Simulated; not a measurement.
# Pulling apart hcp Y on a (10-10) plane

A periodic column of 8 atoms of hcp Y on a (10-10) plane, 12.7 Å high with a cross-section of 20.76 Å², is opened rigidly by δ between two planes (Y and Y) that lie 2.11 Å apart in the crystal; no atom relaxes. E is the energy per area over the closed crystal. It reaches 1.88 J/m² at δ = 3.5 Å and 2.010 J/m² at 7 Å, which is taken as W, the work of separation into unrelaxed faces. Rose's binding relation, made for metals, has E = W·[1 - (1 + t)·exp(-t)] with t = δ/λ, so each row gives a t, and t should be a line through zero in δ. At large t a small error in W moves t much: 1 % in W is about 0.05 at t = 3. Level of theory: PBE (plane waves to 420 eV, PAW). All rows share a 11×8×4 k mesh and Fermi-Dirac smearing of 0.1 eV (energies taken to zero smearing), without spin polarisation or spin-orbit coupling.

```csv
δ (Å),t,E (J/m²)
0.30,0.34,0.092
0.45,0.51,0.185
0.60,0.67,0.294
0.80,0.90,0.455
1.00,1.13,0.624
1.70,?,?
```

Fit t of the 5 rows that show it with a straight line. With u = δ - 0.63, the rows have u = -0.33000, -0.18000, -0.03000, 0.17000, 0.37000. Means: u 0, t 0.710. About the means, the sum of products is 0.34700 and the sum of squares of u is 0.30800; the slope is their ratio. Least squares gives t = 0.710 + 1.127·u. Residuals (row less fit): 0.002, 0.003, -0.006, -0.002, 0.003; standard error 0.005 (degrees of freedom: 3). The slope gives λ = 0.89 Å, and the line's value at δ = 0 is 0.00, where the relation has zero. The relation's largest opening stress is W/(e·λ) = 2.010/(2.718 × 0.89) × 10 = 8 GPa; the steepest step between computed openings has 8 GPa.

Question: Predict the withheld t at δ = 1.70 from the fit, and compare with the calculation.

Answer: u = 1.07000, so t = 0.710 + 1.127 × 1.07000 = 1.916. The calculation gives 1.97, 0.054 above the prediction (3.3 % of the range of t in the table). The row lies outside the fitted rows, so this is an extrapolation.

 Openings of 0.15, 1.3, 2.2 and 2.8 Å were run too and aren't shown. Only series are tabulated where E rises all the way to W of 0.6 J/m² or more and the shown t lie near a line through zero, so the table doesn't show how often the relation holds.

In energy, the predicted t means E = 2.010 × [1 - (1 + 1.92)·exp(-1.92)] = 1.15 J/m², against 1.18 J/m² from the run.

Each row is one calculation, so residuals can be the form's limits or numerical noise.
